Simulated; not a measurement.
**CdSe: strain along the normal**

CdSe (zinc blende, F-43m, 28.116 Å³/atom at rest) under an equal strain ε in the (111) plane with the normal axis free, as in a coherent film. PBEsol in a plane-wave DFT program (PAW, default set), 420 eV, 9×9×9 Γ-centred mesh, Fermi-Dirac smearing 0.05 eV; ions are relaxed within the symmetry of each cell.

Here s stands for strain and y for normal strain.

```csv
strain (%),normal strain (%)
-2.50,?
-1.25,1.14
-0.83,0.76
-0.42,0.39
0.00,0.00
0.42,-0.35
0.83,-0.74
1.25,-1.11
```

Fit y of the 7 rows that show it with a straight line. Means: s 0, y 0.013. About the means, the sum of products is -4.3683 and the sum of squares of s is 4.8556; the slope is their ratio. Least squares gives y = 0.013 - 0.8996·s. Residuals (row less fit): 0.003, 0.000, -0.001, -0.013, 0.015, -0.006, 0.001; standard error 0.009 (degrees of freedom: 5). The slope, -0.90, is the elastic response of the normal axis.

Question: Estimate the missing y (s = -2.50); what did the run itself give?

Answer: y = 0.013 - 0.8996 × (-2.50) = 2.262%. The calculation gives 2.29%, 0.028% above the prediction (0.8 % of the range of y in the table with this row filled in). The row lies outside the fitted rows, so this is an extrapolation. From the scatter of the fitted rows alone, a prediction at this place has a standard error of 0.015%, so the miss is 1.9 times that.

The residuals of -0.013 and 0.015 at neighbouring rows near zero are numerical scatter of the cell relaxations, not elastic behaviour. The miss is not much larger, so this row alone is weak evidence of curvature. CdSe stands in this structure, whereas wurtzite is the usual form. Rows are the converged runs of the series near zero and its far end; series whose fitted rows scatter by over a few per cent of the range, as at a crossing or softening among them, aren't shown in this form. Most that stay on the fit to the last digits aren't either.
